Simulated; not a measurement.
A structure of (SiC)2/(GaN)6 wurtzite (10-10) superlattice on AlN (SiC held in this type, which need not be the stable form) off equilibrium:

```yaml
crystal:
  lattice:
    - [3.13023, 0.00000, 0.00000]
    - [0.00000, 5.01815, 0.00000]
    - [0.00000, 0.00000, 22.44430]
  atoms:
    - { symbol: Si, position: [0.00000, 0.98988, 0.00041] }
    - { symbol: C, position: [0.00000, 0.36196, 0.00190] }
    - { symbol: Si, position: [0.50000, 0.48235, 0.04065] }
    - { symbol: C, position: [0.50000, 0.85878, 0.03801] }
    - { symbol: Si, position: [0.50000, 0.98235, 0.11784] }
    - { symbol: C, position: [0.50000, 0.35878, 0.12049] }
    - { symbol: Si, position: [0.00000, 0.48988, 0.15809] }
    - { symbol: C, position: [0.00000, 0.86196, 0.15659] }
    - { symbol: Ga, position: [0.00000, 0.99829, 0.23926] }
    - { symbol: N, position: [0.00000, 0.38077, 0.23863] }
    - { symbol: Ga, position: [0.50000, 0.50617, 0.28201] }
    - { symbol: N, position: [0.50000, 0.88451, 0.28387] }
    - { symbol: Ga, position: [0.50000, 0.00386, 0.36781] }
    - { symbol: N, position: [0.50000, 0.38285, 0.36612] }
    - { symbol: Ga, position: [0.00000, 0.50405, 0.40932] }
    - { symbol: N, position: [0.00000, 0.88257, 0.41071] }
    - { symbol: Ga, position: [0.00000, 0.00371, 0.49481] }
    - { symbol: N, position: [0.00000, 0.38240, 0.49359] }
    - { symbol: Ga, position: [0.50000, 0.50361, 0.53659] }
    - { symbol: N, position: [0.50000, 0.88223, 0.53770] }
    - { symbol: Ga, position: [0.50000, 0.00361, 0.62191] }
    - { symbol: N, position: [0.50000, 0.38223, 0.62080] }
    - { symbol: Ga, position: [0.00000, 0.50371, 0.66368] }
    - { symbol: N, position: [0.00000, 0.88240, 0.66491] }
    - { symbol: Ga, position: [0.00000, 0.00405, 0.74917] }
    - { symbol: N, position: [0.00000, 0.38257, 0.74779] }
    - { symbol: Ga, position: [0.50000, 0.50386, 0.79069] }
    - { symbol: N, position: [0.50000, 0.88284, 0.79238] }
    - { symbol: Ga, position: [0.50000, 0.00617, 0.87648] }
    - { symbol: N, position: [0.50000, 0.38451, 0.87463] }
    - { symbol: Ga, position: [0.00000, 0.49829, 0.91924] }
    - { symbol: N, position: [0.00000, 0.88076, 0.91987] }
```

These are PBE (plane waves to 420 eV, PAW) values and carry that method's errors. Scalar-relativistic, without spin–orbit coupling. Its k-point mesh 8×5×1, Fermi–Dirac width 0.01 eV.

What forces act on the atoms (eV/Å, in the order given), and what is the pressure?


```
atom     Fx      Fy      Fz
----  -----  ------  ------
Si1   0.000  -0.187  -0.938
C2    0.000  -0.325   0.594
Si3   0.000  -0.055  -0.390
C4    0.000   0.172  -0.323
Si5   0.000  -0.055   0.390
C6    0.000   0.172   0.323
Si7   0.000  -0.187   0.938
C8    0.000  -0.325  -0.594
Ga9   0.000  -0.441   0.190
N10   0.000   0.788  -1.237
Ga11  0.000  -0.344   0.427
N12   0.000   0.378   0.505
Ga13  0.000  -0.433  -0.375
N14   0.000   0.411  -0.356
Ga15  0.000  -0.377   0.289
N16   0.000   0.417   0.333
Ga17  0.000  -0.414  -0.288
N18   0.000   0.400  -0.312
Ga19  0.000  -0.398   0.277
N20   0.000   0.410   0.315
Ga21  0.000  -0.398  -0.277
N22   0.000   0.410  -0.315
Ga23  0.000  -0.414   0.288
N24   0.000   0.400   0.312
Ga25  0.000  -0.377  -0.289
N26   0.000   0.417  -0.333
Ga27  0.000  -0.433   0.375
N28   0.000   0.411   0.356
Ga29  0.000  -0.344  -0.427
N30   0.000   0.378  -0.505
Ga31  0.000  -0.441  -0.190
N32   0.000   0.788   1.237
```

Pressure: 7.16 GPa.
